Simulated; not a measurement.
Base system: MgS in the rock salt structure (space group Fm-3m, No. 225; a = 5.230 Å). Axes: x, y, z lie along the cube axes.

Calculations: DFT with PBE, PAW potentials and a 420 eV plane-wave cutoff, no spin-orbit coupling.

Before the change:

| Property | Value |
|---|---|
| Band gap | 2.76 eV |

One thing is altered: tensor shear ε_xy = +0.57 % (engineering shear γ = 0.0114), atoms relaxed at fixed cell.

Q: Estimate the effect on the energy relative to the base and band gap.

A: The energy goes up by 0.4 meV/atom; the band gap shrinks by 0.06 eV to 2.70 eV.

The cells carry an imposed strain or load. No phonon test of stability was made.
